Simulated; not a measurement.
Start from KI in the rock salt structure (space group Fm-3m, No. 225; a = 7.182 Å). Axes: x, y, z lie along the cube axes.

Computed with PBE (plane waves to 420 eV, PAW, no SOC).

For the base:

| Item | Result |
|---|---|
| Valley order | Γ 3.86 eV; X along ⟨100⟩ 5.02 eV |

Perturbation: tensile biaxial strain of 2.08 % in the plane normal to [111], as in epitaxy on a mismatched substrate; the out-of-plane cell vector and the atoms relax.

Question: How does this affect the valley order and hole mass?

Answer: The valley order (the lowest conduction-band minima on the path, energy above the VBM, named in the base's zone) changes from Γ 3.86 eV; X along ⟨100⟩ 5.02 eV to Γ 3.74 eV; X along [001] 4.97 eV; the hole mass comes out as 0.53 mₑ out of plane, 2.5 mₑ in plane (at Γ).

Spin-orbit coupling, missing from the scalar runs, can matter with I. The levels and masses belong to the bands next to the band gap. Effective masses come from finite differences of ±0.01 Å⁻¹. Whether these cells are dynamically stable was not tested.

The program is a first-principles code.
